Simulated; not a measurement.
# A 2x2 cell of the unreconstructed (110) surface of CoAl (top plane Al + Co), relaxed from a rattled start

The numbers are results of PBE (plane waves to 420 eV, PAW), not measurements.

Model: 32-atom slab, 6.3 Å thick at the start (thin: gaps and levels are the slab's own), 5x4x1 mesh, Fermi-Dirac 0.1 eV, dipole correction, 16 atoms held, the rest relaxed; no symmetry held; no spin, no spin-orbit, no U.

```json
{
  "work_function_of_the_top_face": "4.84 eV",
  "energy_released_by_relaxation": "0.37 eV (the cost of the random starting displacements, undone by moves of up to 0.13 Å; not the relaxation energy of a cut surface)",
  "energy_gained_against_the_symmetric_clean_supercell": "0.000 eV",
  "cost": "roughly 13 core-minutes"
}
```
